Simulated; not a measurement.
P interstitial in zinc-blende GaP. Computed with PBE, PAW (plane waves to 420 eV).

Input:

Input:
```yaml
crystal:
  lattice:
    - [11.01453584, 0.0, 0.0]
    - [0.0, 0.0, -11.01453584]
    - [0.0, 11.01453584, 0.0]
  atoms:
    - { symbol: Ga, position: [-0.0011909812, -0.000333549, -0.0016177927] }
    - { symbol: Ga, position: [-0.0019097806, 0.2502754504, 0.2489445905] }
    - { symbol: Ga, position: [0.2487085422, -0.0004564428, 0.2520782356] }
    - { symbol: Ga, position: [0.2484116713, 0.2538128224, 0.0019552069] }
    - { symbol: P, position: [0.1239255444, 0.1259122192, 0.3772444403] }
    - { symbol: P, position: [0.1103291103, 0.3804374029, 0.1129229344] }
    - { symbol: P, position: [0.3732627031, 0.1210907001, 0.1232460001] }
    - { symbol: P, position: [0.4239642762, 0.3352260565, 0.4283121733] }
    - { symbol: Ga, position: [-0.0015564499, -0.002542045, 0.4979568464] }
    - { symbol: Ga, position: [-0.0002130906, 0.2477983698, 0.7490142114] }
    - { symbol: Ga, position: [0.2475350585, -0.0060648713, 0.7536024269] }
    - { symbol: Ga, position: [0.2469132002, 0.2333397977, 0.5112532696] }
    - { symbol: P, position: [0.1248573328, 0.1238559454, 0.8742750112] }
    - { symbol: P, position: [0.1252361597, 0.3745003132, 0.6236021952] }
    - { symbol: P, position: [0.3765105531, 0.1145967773, 0.6335876746] }
    - { symbol: P, position: [0.373931304, 0.373996755, 0.8740098016] }
    - { symbol: Ga, position: [-0.0114314537, 0.5021903141, -0.0109392337] }
    - { symbol: Ga, position: [-0.0033179246, 0.7509379669, 0.2476236331] }
    - { symbol: Ga, position: [0.2295072874, 0.5227005265, 0.2254184924] }
    - { symbol: Ga, position: [0.2474573358, 0.7515237014, -0.002771169] }
    - { symbol: P, position: [0.1199437713, 0.6306436237, 0.3744991008] }
    - { symbol: P, position: [0.1234395004, 0.8757772439, 0.1241052623] }
    - { symbol: P, position: [0.374913531, 0.6301733691, 0.1195468895] }
    - { symbol: P, position: [0.3737096532, 0.8759227227, 0.3739710436] }
    - { symbol: Ga, position: [-0.000588106, 0.4982341627, 0.4978275996] }
    - { symbol: Ga, position: [-0.0015913646, 0.7493798057, 0.7474525779] }
    - { symbol: Ga, position: [0.2485809934, 0.4999841781, 0.7493339391] }
    - { symbol: Ga, position: [0.2488695982, 0.7515508391, 0.4990759681] }
    - { symbol: P, position: [0.122419544, 0.6249669038, 0.8720928142] }
    - { symbol: P, position: [0.122682619, 0.874403024, 0.6241245332] }
    - { symbol: P, position: [0.3726962283, 0.6265189433, 0.6246855499] }
    - { symbol: P, position: [0.3745784768, 0.8720955527, 0.8748891452] }
    - { symbol: Ga, position: [0.4973879587, -0.0018882551, -0.0014840395] }
    - { symbol: Ga, position: [0.5119706194, 0.2371542591, 0.2448510101] }
    - { symbol: Ga, position: [0.7539506564, -0.0058142538, 0.2481460232] }
    - { symbol: Ga, position: [0.7486751624, 0.2483933287, -0.0002863846] }
    - { symbol: P, position: [0.6330975597, 0.1148990246, 0.3762988613] }
    - { symbol: P, position: [0.6241106833, 0.3740981932, 0.1249582058] }
    - { symbol: P, position: [0.8740494768, 0.1239892204, 0.1246953341] }
    - { symbol: P, position: [0.8736161858, 0.3741082561, 0.3731436438] }
    - { symbol: Ga, position: [0.5001248045, -0.0035777318, 0.5005262187] }
    - { symbol: Ga, position: [0.5002760908, 0.2488074631, 0.7509854034] }
    - { symbol: Ga, position: [0.7492216059, -0.0005784666, 0.7490513585] }
    - { symbol: Ga, position: [0.7502916346, 0.2488567143, 0.5005968977] }
    - { symbol: P, position: [0.6234286791, 0.1230270809, 0.8749765893] }
    - { symbol: P, position: [0.6275001764, 0.3744725857, 0.6280965698] }
    - { symbol: P, position: [0.8743995329, 0.1228012987, 0.6238721219] }
    - { symbol: P, position: [0.8697806379, 0.3714197626, 0.8706248252] }
    - { symbol: Ga, position: [0.4967924669, 0.4981178598, -0.0005260881] }
    - { symbol: Ga, position: [0.4980951148, 0.7518711502, 0.2487776214] }
    - { symbol: Ga, position: [0.749102492, 0.5000385469, 0.2488303831] }
    - { symbol: Ga, position: [0.7467742032, 0.7497149417, -0.0020251198] }
    - { symbol: P, position: [0.6249991851, 0.6266030621, 0.3730261346] }
    - { symbol: P, position: [0.6240592191, 0.8748266346, 0.1230666652] }
    - { symbol: P, position: [0.8723812722, 0.6252133558, 0.1221933696] }
    - { symbol: P, position: [0.8747826862, 0.8721148117, 0.3746923448] }
    - { symbol: Ga, position: [0.5077546905, 0.5096063655, 0.5077350555] }
    - { symbol: Ga, position: [0.4994958322, 0.7487573503, 0.7505699844] }
    - { symbol: Ga, position: [0.7497802007, 0.498741082, 0.7498031231] }
    - { symbol: Ga, position: [0.7500535313, 0.7481236464, 0.4990631556] }
    - { symbol: P, position: [0.623843842, 0.6224769775, 0.8750091304] }
    - { symbol: P, position: [0.6254505094, 0.8718465939, 0.6250587222] }
    - { symbol: P, position: [0.8746167571, 0.6230036956, 0.6235997924] }
    - { symbol: P, position: [0.8734866105, 0.8739696, 0.8742574648] }
    - { symbol: P, position: [0.2882991469, 0.3329150641, 0.2900202837] }
  host:
    repeats: [2, 2, 2]
    atoms:
      - { symbol: Ga, position: [0.0, 0.0, 0.0] }
      - { symbol: Ga, position: [0.0, 0.5, 0.5] }
      - { symbol: Ga, position: [0.5, 0.0, 0.5] }
      - { symbol: Ga, position: [0.5, 0.5, 0.0] }
      - { symbol: P, position: [0.25, 0.25, 0.75] }
      - { symbol: P, position: [0.25, 0.75, 0.25] }
      - { symbol: P, position: [0.75, 0.25, 0.25] }
      - { symbol: P, position: [0.75, 0.75, 0.75] }
basis:
  ecutwfc: 420
  ecutrho_ratio: 4
  xc_grid: 2
kpoints:
  mp_grid: { grid: [2, 2, 2], shift: [0.5, 0.5, 0.5] }
hamiltonian:
  xc: pbe
  dispersion: none
  pseudopotentials: { kind: paw }
total_charge: 1
scf:
  n_extra_bands: 23
  occupations: { method: fermi_dirac, width: 0.01 }
relax:
  f_tol: 0.02
  max_steps: 90
checkpoint:
  write: qp1m0.run
  write_every: 1000
output:
  forces: true
  charged_corrections:
    epsilon: 10.634
    static_epsilon: 12.873
    defect_position: [0.25, 0.25, 0.25]
```

Program output, shortened and rounded:

```
Relaxation: its limit of steps is 90 (relax.max_steps)
WARN dft: RAYON_NUM_THREADS=8 ignored (pool sized by the plan → 8); use --threads N
Pseudopotentials: kind: paw
Pseudopotential: Ga, paw, valence charge 13
Pseudopotential: P, paw, valence charge 5
Functional definition: PBE
Crystal: 65 atoms, lattice volume = 1336.283 Å³
Basis set: ecut = 420 eV, 26001 PW (Γ), exchange–correlation on 150×150×150 points (8 copies of the dense FFT grid, shifted against one another)
Bands: 313, of which v1, the nominal top of the filled ones, is band 290 counted from 1 (289 counted from 0)
Symmetry: 1 space group operations
Space group: P1 (ITA 1), of the structure as read, at distance tolerance 1.1e-4 Å
k-points: 4 of 8 (time reversal used)
Initial density: superposition of atomic densities (neutral atoms scaled as one to the charged cell's electrons …
Initial wavefunctions: pseudopotential atomic-orbital guess
Eigensolver: davidson
Functional: x = pbe(κ = 0.804, μ = 0.219515), c = pbe(β = 0.066725)
SCF iter   1: F=—  HF=-146025.513826 eV  |F-HF|=—  |Δ(HF+E_count)|=         —  Δρ=7.87e-3  dr2=1.77e0  ethr=1.77e-3  ⟨swp⟩=8.0  Hψ=5436  notcnv=0
all-band conjugate gradients solve this SCF's bands
preconditioner: auto → Resta (q_TF=auto, 2.374 Å⁻¹)
SCF iter   2: F=—  HF=-146025.074272 eV  |F-HF|=—  |Δ(HF+E_count)|=   4.40e-1  Δρ=2.29e-3  dr2=1.18e-1  ethr=3.05e-4  ⟨swp⟩=4.8  Hψ=2901  notcnv=0  defer=68
SCF iter   3: F=—  HF=-146025.031867 eV  |F-HF|=—  |Δ(HF+E_count)|=   4.24e-2  Δρ=1.40e-3  dr2=3.16e-2  ethr=2.04e-5  ⟨swp⟩=4.0  Hψ=2396  notcnv=0  defer=68
SCF iter   4: F=—  HF=-146025.025724 eV  |F-HF|=—  |Δ(HF+E_count)|=   6.14e-3  Δρ=4.47e-4  dr2=3.15e-3  ethr=5.45e-6  ⟨swp⟩=3.5  Hψ=2394  notcnv=0  defer=68
SCF iter   5: F=—  HF=-146025.025943 eV  |F-HF|=—  |Δ(HF+E_count)|=   2.19e-4  Δρ=1.94e-4  dr2=4.36e-4  ethr=5.42e-7  ⟨swp⟩=2.0  Hψ=2426  notcnv=0  defer=68
SCF iter   6: F=—  HF=-146025.026195 eV  |F-HF|=—  |Δ(HF+E_count)|=   2.53e-4  Δρ=4.91e-5  dr2=8.82e-5  ethr=7.51e-8  ⟨swp⟩=2.5  Hψ=2350  notcnv=0  defer=68
SCF iter   7: F=—  HF=-146025.026197 eV  |F-HF|=—  |Δ(HF+E_count)|=   1.98e-6  Δρ=2.23e-5  dr2=1.00e-5  ethr=1.52e-8  ⟨swp⟩=3.0  Hψ=2430  notcnv=0  defer=68
SCF iter   8: F=-146025.026203 eV  HF=-146025.026204 eV  |F-HF|=1.30e-6  |Δ(HF+E_count)|=   6.90e-6  Δρ=1.14e-5  dr2=2.31e-6  ethr=1.72e-9  ⟨swp⟩=4.2  Hψ=4731  notcnv=0
SCF 1 converged in 8 iterations: F = -146025.026203 eV  dr2 = 2.31e-6
relax step   1: F+E_penalty+E_count = -146025.02620290 eV  Δ(F+E_penalty+E_count) = +0.000e0 eV  max|allowed force component| = 7.416e-1 eV/Å  Δτ_max = 0.0000 Å  (8 SCF iters, dr2 threshold 1.00e-5 eV, accepted)
relax step   2: F+E_penalty+E_count = -146025.16186739 eV  Δ(F+E_penalty+E_count) = -1.357e-1 eV  max|allowed force component| = 2.561e-1 eV/Å  Δτ_max = 0.0696 Å  (5 SCF iters, dr2 threshold 3.44e-5 eV, accepted)
relax step   3: F+E_penalty+E_count = -146025.20919949 eV  Δ(F+E_penalty+E_count) = -4.733e-2 eV  max|allowed force component| = 9.879e-2 eV/Å  Δτ_max = 0.2000 Å  (7 SCF iters, dr2 threshold 4.10e-6 eV, accepted)
relax step   4: F+E_penalty+E_count = -146025.21341317 eV  Δ(F+E_penalty+E_count) = -4.214e-3 eV  max|allowed force component| = 6.801e-2 eV/Å  Δτ_max = 0.0466 Å  (6 SCF iters, dr2 threshold 1.16e-6 eV, accepted)
relax step   5: F+E_penalty+E_count = -146025.21657492 eV  Δ(F+E_penalty+E_count) = -3.162e-3 eV  max|allowed force component| = 6.937e-3 eV/Å  Δτ_max = 0.0135 Å  (5 SCF iters, dr2 threshold 6.88e-7 eV, accepted)
relax step   6: F+E_penalty+E_count = -146025.21657539 eV  Δ(F+E_penalty+E_count) = -4.645e-7 eV  max|allowed force component| = 6.965e-3 eV/Å  Δτ_max = 0.0000 Å  (3 SCF iters, accepted)
NSCF: frozen V_eff on 4 k-points
the band table was solved once a step of the walk had ended and its energy, with any forces and stress, was formed, with the checks that follow a solve (4607 …
SCF converged after 3 iterations
Stability not checked: this state was not tested for a lower state beside it, because too few of the mixer's solves of this state at the end of the SCF gave a …
Free energy (F): -146025.216575 eV
Harris-Foulkes:  -146025.216575 eV  (|F-HF|=4.00e-8)
Internal energy: -146025.216575 eV  (E = F + TS)
E sigma→0 (E₀):  -146025.216575 eV
Fermi energy:    7.083816 eV
--- Per-component energies (eV) ---
  E_band       = -1960.801187
  E_kinetic    = 6000.976307
  E_local      = -70980.502454  (includes V_loc(G=0)·N_el)
  E_nonlocal   = 14713.482375
  E_hartree    = 32784.635149
  E_xc         = -4226.456259
  E_vxc        = -3843.465345  (∫ρ·V_xc dr)
  E_paw        = -82439.255806  (= ΣΔE_a)
  E_vpaw       = -13420.555139  (= ΣTr[D̂ρ^β])
  E_aug_tail   = -0.002939  (compensation charges beyond the density's cutoff)
  E_ewald      = -41878.092949
  E_smearing   = -0.000000  (= −TS)
  E_closure    = -0.000000  (closes the sum)
  E_deformation_potential = 13.236621  (in the stress; not in F)
  Σ components = -146025.216575   (vs F -146025.216575, Δ=0.00e0)
  [band-id]    e_kinetic+e_local+e_nonlocal+2·e_hartree+e_vxc+e_vpaw+e_augmentation_tail = -1960.796898   (vs E_band -1960.801187, Δ=4.29e-3)
--- Forces (eV/Å), atoms counted from 1 ---
  atom   1  Ga     0.00080868     0.00094071    -0.00149359
  atom   2  Ga     0.00025546    -0.00010352     0.00163539
  atom   3  Ga     0.00016020     0.00072266     0.00042569
  atom   4  Ga    -0.00101060     0.00044681    -0.00024277
  atom   5  P     -0.00002129     0.00015826    -0.00188585
  atom   6  P      0.00327709     0.00529808     0.00080299
  atom   7  P      0.00316631    -0.00108552    -0.00172657
  atom   8  P     -0.00118230    -0.00278410     0.00295581
  atom   9  Ga     0.00077867    -0.00123600     0.00093576
  atom  10  Ga    -0.00038136    -0.00052610    -0.00075487
  atom  11  Ga     0.00137687    -0.00006203    -0.00207167
  atom  12  Ga     0.00254755     0.00174052     0.00167815
  atom  13  P     -0.00135278    -0.00133203     0.00025625
  atom  14  P     -0.00224763     0.00093673    -0.00012843
  atom  15  P     -0.00032854    -0.00096343    -0.00081839
  atom  16  P      0.00089776     0.00068248    -0.00068364
  atom  17  Ga     0.00153931     0.00187693     0.00160938
  atom  18  Ga     0.00164433     0.00060340     0.00013914
  atom  19  Ga     0.00216246    -0.00406761    -0.00016294
  atom  20  Ga     0.00072823     0.00244523    -0.00022586
  atom  21  P     -0.00151056     0.00055805    -0.00231355
  atom  22  P     -0.00070098    -0.00106218    -0.00007048
  atom  23  P      0.00044692    -0.00055631     0.00144928
  atom  24  P     -0.00036703    -0.00024747     0.00068977
  atom  25  Ga    -0.00166955    -0.00025394     0.00089980
  atom  26  Ga    -0.00047047    -0.00031991    -0.00077931
  atom  27  Ga     0.00048217    -0.00087319     0.00042294
  atom  28  Ga    -0.00080219    -0.00261860     0.00011428
  atom  29  P     -0.00021861     0.00036691     0.00052709
  atom  30  P     -0.00084437    -0.00030926    -0.00029671
  atom  31  P      0.00018964     0.00329941    -0.00056243
  atom  32  P     -0.00062375     0.00004181    -0.00057411
  atom  33  Ga    -0.00139497     0.00209845     0.00163359
  atom  34  Ga    -0.00199143     0.00053754    -0.00297680
  atom  35  Ga    -0.00028822    -0.00038361     0.00082531
  atom  36  Ga     0.00065191    -0.00014929     0.00035645
  atom  37  P     -0.00179812    -0.00042106    -0.00015572
  atom  38  P      0.00047763    -0.00148733    -0.00035855
  atom  39  P     -0.00196757    -0.00188398    -0.00069213
  atom  40  P      0.00088317     0.00069731    -0.00106853
  atom  41  Ga    -0.00087094    -0.00049256    -0.00101854
  atom  42  Ga    -0.00284175     0.00130586     0.00134876
  atom  43  Ga    -0.00077611    -0.00025696     0.00177709
  atom  44  Ga     0.00377686    -0.00111345     0.00181572
  atom  45  P      0.00071525    -0.00181359    -0.00075225
  atom  46  P     -0.00430000    -0.00375527     0.00615784
  atom  47  P      0.00008248    -0.00003363    -0.00126921
  atom  48  P     -0.00098935    -0.00076307     0.00220058
  atom  49  Ga    -0.00017924    -0.00101362    -0.00006221
  atom  50  Ga    -0.00233712    -0.00013064    -0.00008080
  atom  51  Ga     0.00012265    -0.00053215     0.00199667
  atom  52  Ga    -0.00134081    -0.00058306    -0.00082285
  atom  53  P      0.00156316     0.00127726     0.00072571
  atom  54  P     -0.00025129    -0.00058132    -0.00041920
  atom  55  P      0.00037169    -0.00020433     0.00140616
  atom  56  P     -0.00003728     0.00022882     0.00005501
  atom  57  Ga    -0.00227808     0.00023066    -0.00496682
  atom  58  Ga     0.00038664    -0.00083333     0.00015879
  atom  59  Ga     0.00103926     0.00093419    -0.00696500
  atom  60  Ga    -0.00045959     0.00059249     0.00015748
  atom  61  P      0.00139228     0.00058212    -0.00011310
  atom  62  P     -0.00020057     0.00029954    -0.00061941
  atom  63  P     -0.00060407     0.00158831    -0.00089489
  atom  64  P      0.00107518    -0.00003281     0.00072898
  atom  65  P      0.00562744     0.00435406     0.00214026
  max |Σ_I F_I| component: 2.16e-5 eV/Å
--- Charged-cell corrections in eV (Makov–Payne, q = +1.000 e, ε = 12.873) ---
  F (periodic)     = -146025.216575  (uncorrected; the corrections below are reported, never added to it)
  E_corr1          = +0.144072  (monopole, q²α_M/2εL)
  F Makov-Payne    = -146025.072503  (F + E_corr1; no measured alignment; for a localised charge, not one spread in a band: unchecked)
  no potential alignment in this run, which stands beside a crystal …
--- Band table (eV) ---
--- Relaxed structure (6 steps of the walk, 6 accepted, 0 SCFs on fresh bases) ---
  F+E_penalty+E_count = -146025.21657539 eV   max|allowed force component| = 6.965e-3 eV/Å
  atoms:
    - { symbol: Ga, position: [-0.002333, -0.000702, -0.002003] }
    - { symbol: Ga, position: [-0.003740, 0.251624, 0.245896] }
    - { symbol: Ga, position: [0.247878, -0.001742, 0.248248] }
    - { symbol: Ga, position: [0.245607, 0.251573, -0.003426] }
    - { symbol: P, position: [0.117019, 0.120204, 0.371722] }
    - { symbol: P, position: [0.114580, 0.377729, 0.114860] }
    - { symbol: P, position: [0.371366, 0.120195, 0.117411] }
    - { symbol: P, position: [0.439733, 0.327446, 0.440029] }
    - { symbol: Ga, position: [-0.005253, -0.003865, 0.499193] }
    - { symbol: Ga, position: [-0.002439, 0.248367, 0.749090] }
    - { symbol: Ga, position: [0.247390, -0.004012, 0.751864] }
    - { symbol: Ga, position: [0.232776, 0.231390, 0.513949] }
    - { symbol: P, position: [0.122927, 0.123659, 0.873420] }
    - { symbol: P, position: [0.121890, 0.376396, 0.624755] }
    - { symbol: P, position: [0.374880, 0.120039, 0.629647] }
    - { symbol: P, position: [0.373129, 0.374782, 0.873437] }
    - { symbol: Ga, position: [-0.007073, 0.501434, -0.006768] }
    - { symbol: Ga, position: [-0.002829, 0.749805, 0.247183] }
    - { symbol: Ga, position: [0.233902, 0.513845, 0.234323] }
    - { symbol: Ga, position: [0.246845, 0.749805, -0.002531] }
    - { symbol: P, position: [0.121082, 0.627571, 0.374672] }
    - { symbol: P, position: [0.122635, 0.874471, 0.122962] }
    - { symbol: P, position: [0.374282, 0.627585, 0.121440] }
    - { symbol: P, position: [0.373131, 0.875168, 0.373461] }
    - { symbol: Ga, position: [-0.002970, 0.500061, 0.497685] }
    - { symbol: Ga, position: [-0.001557, 0.750424, 0.748033] }
    - { symbol: Ga, position: [0.248912, 0.500121, 0.749581] }
    - { symbol: Ga, position: [0.248252, 0.751401, 0.498366] }
    - { symbol: P, position: [0.122299, 0.624967, 0.872377] }
    - { symbol: P, position: [0.122991, 0.874723, 0.623558] }
    - { symbol: P, position: [0.371949, 0.627507, 0.625396] }
    - { symbol: P, position: [0.373168, 0.871798, 0.873462] }
    - { symbol: Ga, position: [0.498831, -0.003853, -0.004923] }
    - { symbol: Ga, position: [0.513714, 0.231279, 0.233142] }
    - { symbol: Ga, position: [0.751575, -0.003973, 0.247729] }
    - { symbol: Ga, position: [0.748747, 0.248408, -0.002099] }
    - { symbol: P, position: [0.629366, 0.119995, 0.375258] }
    - { symbol: P, position: [0.624411, 0.376393, 0.122250] }
    - { symbol: P, position: [0.873103, 0.123684, 0.123245] }
    - { symbol: P, position: [0.873104, 0.374796, 0.373446] }
    - { symbol: Ga, position: [0.498392, -0.001833, 0.498743] }
    - { symbol: Ga, position: [0.500663, 0.251553, 0.750285] }
    - { symbol: Ga, position: [0.748574, -0.000607, 0.748928] }
    - { symbol: Ga, position: [0.749951, 0.251570, 0.500979] }
    - { symbol: P, position: [0.623358, 0.123745, 0.873549] }
    - { symbol: P, position: [0.631442, 0.377666, 0.631759] }
    - { symbol: P, position: [0.873182, 0.123731, 0.623701] }
    - { symbol: P, position: [0.873091, 0.372848, 0.873414] }
    - { symbol: Ga, position: [0.497322, 0.500061, -0.002608] }
    - { symbol: Ga, position: [0.498021, 0.751437, 0.248529] }
    - { symbol: Ga, position: [0.749262, 0.500158, 0.249229] }
    - { symbol: Ga, position: [0.747717, 0.750427, -0.001218] }
    - { symbol: P, position: [0.625117, 0.627590, 0.372215] }
    - { symbol: P, position: [0.623245, 0.874760, 0.123310] }
    - { symbol: P, position: [0.872083, 0.624977, 0.122616] }
    - { symbol: P, position: [0.873162, 0.871814, 0.373482] }
    - { symbol: Ga, position: [0.512107, 0.513652, 0.512326] }
    - { symbol: Ga, position: [0.499400, 0.749723, 0.749394] }
    - { symbol: Ga, position: [0.753137, 0.501197, 0.753476] }
    - { symbol: Ga, position: [0.749084, 0.749765, 0.499722] }
    - { symbol: P, position: [0.623918, 0.624834, 0.874470] }
    - { symbol: P, position: [0.623673, 0.874428, 0.624008] }
    - { symbol: P, position: [0.874119, 0.624840, 0.624252] }
    - { symbol: P, position: [0.873099, 0.874326, 0.873434] }
    - { symbol: P, position: [0.305832, 0.327394, 0.306195] }
```
